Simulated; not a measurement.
Worked example: self-consistent single point of C (R-3m, 4 atoms in the cell) in the unnamed code.

Computed with LDA (PW92), default PAW files made with PBE (plane waves; the unnamed code).

```
CELL_PARAMETERS angstrom
      1.23000     0.71014    11.15000
     -1.23000     0.71014    11.15000
      0.00000    -1.42028    11.15000
ATOMIC_POSITIONS crystal
  C  0.05000 0.05000 0.05000
  C  0.95000 0.95000 0.95000
  C  0.28300 0.28300 0.28300
  C  0.71700 0.71700 0.71700
```

Reference input (self-consistent single point, DFT, LDA (PW92), plane waves, default PAW files made with PBE): kpoints.mp_grid.grid = 15 15 15; hamiltonian.xc = lda; hamiltonian.pseudopotentials = {kind: paw} (the program's default PAW files); scf.occupations.method = fermi_dirac; scf.occupations.width = 0.136 eV. This run's input differs from it in these lines:

Unnamed-code input:
```diff
@@ -12,3 +12,3 @@
 kpoints:
-  mp_grid: { grid: [15, 15, 15] }
+  mp_grid: { grid: [12, 12, 12] }
 hamiltonian:
@@ -17,3 +17,3 @@
 scf:
-  occupations: { method: fermi_dirac, width: 0.136 eV }
+  occupations: { method: fermi_dirac, width: 0.3 eV }
 output:
```

Output, abridged:

```
SCF iter   1: F=—  HF=-971.884699 eV  |F-HF|=—  |Δ(HF+E_count)|=         —  Δρ=5.07e-3  dr2=8.01e-3  ethr=1.77e-3  ⟨swp⟩=4.8  Hψ=13886  notcnv=0
all-band conjugate gradients solve this SCF's bands
preconditioner: auto → LDOS
SCF iter   2: F=—  HF=-971.887577 eV  |F-HF|=—  |Δ(HF+E_count)|=   2.88e-3  Δρ=1.82e-3  dr2=8.83e-3  ethr=5.01e-5  ⟨swp⟩=2.1  Hψ=5654  notcnv=0
SCF iter   3: F=—  HF=-971.885675 eV  |F-HF|=—  |Δ(HF+E_count)|=   1.90e-3  Δρ=8.94e-4  dr2=2.21e-3  ethr=5.01e-5  ⟨swp⟩=2.5  Hψ=4113  notcnv=0
SCF iter   4: F=—  HF=-971.885078 eV  |F-HF|=—  |Δ(HF+E_count)|=   5.98e-4  Δρ=2.43e-4  dr2=1.42e-4  ethr=1.38e-5  ⟨swp⟩=2.5  Hψ=3128  notcnv=0
SCF iter   5: F=—  HF=-971.885043 eV  |F-HF|=—  |Δ(HF+E_count)|=   3.52e-5  Δρ=4.33e-5  dr2=2.68e-6  ethr=8.88e-7  ⟨swp⟩=2.5  Hψ=3558  notcnv=0
SCF iter   6: F=—  HF=-971.885041 eV  |F-HF|=—  |Δ(HF+E_count)|=   1.87e-6  Δρ=1.13e-5  dr2=4.54e-8  ethr=6.25e-10  ⟨swp⟩=6.3  Hψ=14938  notcnv=0
SCF iter   7: F=-971.885041 eV  HF=-971.885041 eV  |F-HF|=1.07e-9  |Δ(HF+E_count)|=   7.46e-9  Δρ=1.27e-6  dr2=1.40e-9  ethr=2.84e-10  ⟨swp⟩=2.3  Hψ=8964  notcnv=0
SCF 1 converged in 7 iterations: F = -971.885041 eV  dr2 = 1.40e-9
Free energy (F): -971.885041 eV
Internal energy: -971.843499 eV  (E = F + TS)
E sigma→0 (E₀):  -971.864270 eV
Entropy (-TS):   -0.041542 eV (-10.386 meV/atom)
Fermi energy:    2.247889 eV
--- Forces (eV/Å), atoms counted from 1 ---
  atom   1  C      0.00000000     0.00000000     0.18140356
  atom   2  C     -0.00000000    -0.00000000    -0.18140356
  atom   3  C      0.00000000     0.00000000     0.19175557
  atom   4  C     -0.00000000    -0.00000000    -0.19175557
--- Stress (GPa, compression-positive) ---
       -4.605931      -0.000000      -0.000000
       -0.000000      -4.605931      -0.000000
        0.000000      -0.000000      -0.107460
  P = ⅓ Tr σ = -3.1064 GPa (-31.064 kbar)
  The stress holds the Pulay correction. Without it, at fixed plane waves, as pw.x and ABINIT print it: P = -3.5335 GPa
```

The run converged in 7 iterations. Against the reference run the free energy goes down by 2.9 meV/atom, the pressure hardly changes (-3.16 to -3.11 GPa) and the largest force moves little (0.191 to 0.192 eV/Å).

The starting cell comes from a database of published, mostly measured structures (it also holds non-ambient and calculated ones), without a prior relaxation at this level. It holds pairs of graphene layers with wide empty gaps between the pairs, so it is not bulk graphite, and its energy and pressure don't stand for graphite's. With a pressure of about -3 GPa the cell is away from its equilibrium volume at this level. The unnamed code's pressure includes its estimate of the finite-basis (Pulay) stress.
